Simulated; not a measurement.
Starting structure for the (111)A surface of zinc-blende BP, B-terminated, SH on every top atom (bottom of the slab: 3 H on 4 bottom sites).

```xyz
51
Lattice="6.4324 0.0000 0.0000 -3.2162 5.5706 0.0000 0.0000 0.0000 31.0000" Properties=species:S:1:pos:R:3 pbc="T T T"
P      0.0000     0.0000     9.5447
P      3.2162     0.0000     9.5447
P     -1.6081     2.7853     9.5447
P      1.6081     2.7853     9.5447
B      1.6081     0.9284    10.2012
B      4.8243     0.9284    10.2012
B      0.0000     3.7138    10.2012
B      3.2162     3.7138    10.2012
P      1.6081     0.9284    12.1707
P      4.8243     0.9284    12.1707
P      0.0000     3.7138    12.1707
P      3.2162     3.7138    12.1707
B      0.0000     1.8569    12.8272
B      3.2162     1.8569    12.8272
B     -1.6081     4.6422    12.8272
B      1.6081     4.6422    12.8272
P      0.0000     1.8569    14.7967
P      3.2162     1.8569    14.7967
P     -1.6081     4.6422    14.7967
P      1.6081     4.6422    14.7967
B      0.0000     0.0000    15.4533
B      3.2162     0.0000    15.4533
B     -1.6081     2.7853    15.4533
B      1.6081     2.7853    15.4533
P      0.0000     0.0000    17.4228
P      3.2162     0.0000    17.4228
P     -1.6081     2.7853    17.4228
P      1.6081     2.7853    17.4228
B      1.6081     0.9284    18.0793
B      4.8243     0.9284    18.0793
B      0.0000     3.7138    18.0793
B      3.2162     3.7138    18.0793
P      1.6081     0.9284    20.0488
P      4.8243     0.9284    20.0488
P      0.0000     3.7138    20.0488
P      3.2162     3.7138    20.0488
B      0.0000     1.8569    20.7053
B      3.2162     1.8569    20.7053
B     -1.6081     4.6422    20.7053
B      1.6081     4.6422    20.7053
H      0.0000     0.0000     8.1047
H      3.2162     0.0000     8.1047
H     -1.6081     2.7853     8.1047
S      0.0000     1.8569    22.5953
H      1.3000     1.8569    22.8953
S      3.2162     1.8569    22.5953
H      4.5162     1.8569    22.8953
S     -1.6081     4.6422    22.5953
H     -0.3081     4.6422    22.8953
S      1.6081     4.6422    22.5953
H      2.9081     4.6422    22.8953
```

Computed with PBE (plane waves to 420 eV, PAW).

Slab: 51 atoms, 14.8 Å thick at the start with caps and adatoms; k 4x4x1, smearing 0.025 eV, dipole-corrected; 8 atoms held, the rest relaxed; no symmetry held; spin-polarised, no spin-orbit, no U. Held atoms (counted from 1): 9, 10, 11, 12, 13, 14, 15, 16.

Task: Which atoms move most when this structure relaxes, how far, and what energy is gained?

Result: the energy falls by 0.94 eV. The run ends with a moment of 0.0 μB a cell. It is one candidate, not shown to be the stable structure of the face. The four SH groups start alike on the top face and differ only through the distant bottom caps, so which row of them turns is close to arbitrary: H45 and H49 could have turned instead. Moves over a fifth of the largest (Å, atoms counted from 1):

| atom | Δx | Δy | Δz |
|---|---|---|---|
| H47 | -0.58 | 1.13 | -0.08 |
| H51 | -0.58 | 1.13 | -0.07 |

Path of the relaxation:

```tsv
step	E − E_final (eV)
1	0.944
3	0.555
5	0.373
7	0.315
10	0.307
12	0.172
14	0.005
16	0.000
```
